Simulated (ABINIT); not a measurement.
Worked example: self-consistent single point of N2 (P6_3/mmc, 4 atoms in the cell) in ABINIT.

Method of the run: PBEsol, norm-conserving pseudopotentials (PseudoDojo nc-sr-04 PBEsol standard) (plane waves; ABINIT).

```yaml
crystal:
  lattice:
    - [4.16723, 0.00000, 0.00000]
    - [-2.08361, 3.60893, 0.00000]
    - [0.00000, 0.00000, 7.00600]
  atoms:
    - { symbol: N, position: [0.33333, 0.66667, 0.32893] }
    - { symbol: N, position: [0.66667, 0.33333, 0.67107] }
    - { symbol: N, position: [0.66667, 0.33333, 0.82893] }
    - { symbol: N, position: [0.33333, 0.66667, 0.17107] }
```

Reference input (self-consistent single point, DFT, LDA (PW92), plane waves, norm-conserving pseudopotentials (PseudoDojo nc-sr-04 LDA standard)): pseudos = [N.upf]; ecut = 1143 eV; ixc = 7; occopt = 1; ngkpt = 5 5 3; nshiftk = 1; shiftk = 0 0 0; potentials = PseudoDojo nc-sr-04 LDA standard; nband = 12; kptopt = 1; nstep = 60; tolvrs = 1e-10. This run's input differs from it in these lines:

```diff
@@ -1,2 +1,2 @@
-# N2, PseudoDojo nc-sr-04 LDA standard
+# N2, PseudoDojo nc-sr-04 PBEsol standard
 pp_dirpath "./"
@@ -19,3 +19,3 @@
 ecut 1143 eV
-ixc 7
+ixc -116133
 occopt 1
```

Its files differ too (potentials: PseudoDojo nc-sr-04 LDA standard → PseudoDojo nc-sr-04 PBEsol standard).

Output (repeated stretches shortened):

```
--- !BeginCycle
solver: {iscf: 7, nstep: 60, nline: 4, wfoptalg: 0, }
tolerances: {tolvrs: 1.00E-10, }
...

     iter   Etot(hartree)      deltaE(h)  residm     vres2
 ETOT  1  -41.220472360664    -4.122E+01 1.392E-01 3.393E+02
 ETOT  2  -41.328132118823    -1.077E-01 7.933E-03 5.726E+01
 ETOT  3  -41.334165320332    -6.033E-03 2.362E-03 4.063E+00
 ETOT  4  -41.334184455445    -1.914E-05 6.734E-04 4.121E-01
 ETOT  5  -41.334187896284    -3.441E-06 7.482E-04 1.242E-02
   [... 2 lines left out ...]
 ETOT  8  -41.334188066654    -8.617E-10 5.122E-04 5.470E-07
 ETOT  9  -41.334188066667    -1.297E-11 2.837E-04 3.519E-08
 ETOT 10  -41.334188066669    -2.125E-12 3.488E-04 1.561E-09
 ETOT 11  -41.334188066668     6.253E-13 1.854E-04 2.893E-11
 At SCF step   11       vres2   =  2.89E-11 < tolvrs=  1.00E-10 =>converged.

 Cartesian components of stress tensor (hartree/bohr^3)
  sigma(1 1)= -6.06071452E-06  sigma(3 2)=  0.00000000E+00
  sigma(2 2)= -6.06071451E-06  sigma(3 1)=  0.00000000E+00
  sigma(3 3)=  4.62212543E-05  sigma(2 1)= -3.18671651E-15

 ----iterations are completed or convergence reached----

 reduced coordinates (array xred) for    4 atoms
       0.333333335511      0.666666668849      0.328930002532
       0.666666668844      0.333333335515      0.671070001841
       0.666666668844      0.333333335515      0.828930002532
       0.333333335511      0.666666668849      0.171070001841
 cartesian forces (eV/Angstrom) at end:
    1      0.00000000000000     0.00000000000000    -0.46560531892522
   [... lines left out ...]
 Fermi (or HOMO) energy (eV) =  -6.70069   Average Vxc (eV)=  -5.84275
   [... lines left out ...]
total_energy        : -4.13341880666682E+01
total_energy_eV     : -1.12476045802354E+03
band_energy         : -8.81366264633392E+00
...

-Cartesian components of stress tensor (GPa)         [Pressure= -3.3442E-01 GPa]
- sigma(1 1)= -1.78312347E-01  sigma(3 2)=  0.00000000E+00
- sigma(2 2)= -1.78312347E-01  sigma(3 1)=  0.00000000E+00
- sigma(3 3)=  1.35987602E+00  sigma(2 1)= -9.37564209E-11

 Calculation completed.
```

The run converged in 11 iterations. Against the reference run the pressure goes from -1.70 to -0.33 GPa and the largest force goes from 1.143 to 0.466 eV/Å. The gap on the mesh is about 7 eV in both runs. Its small change can't be read from them, since tolvrs tests only the density and the empty bands are still loosely converged (see residm).

The starting cell comes from a database of computed structures (which also holds hypothetical and non-ambient phases and stackings), without a prior relaxation at this level.
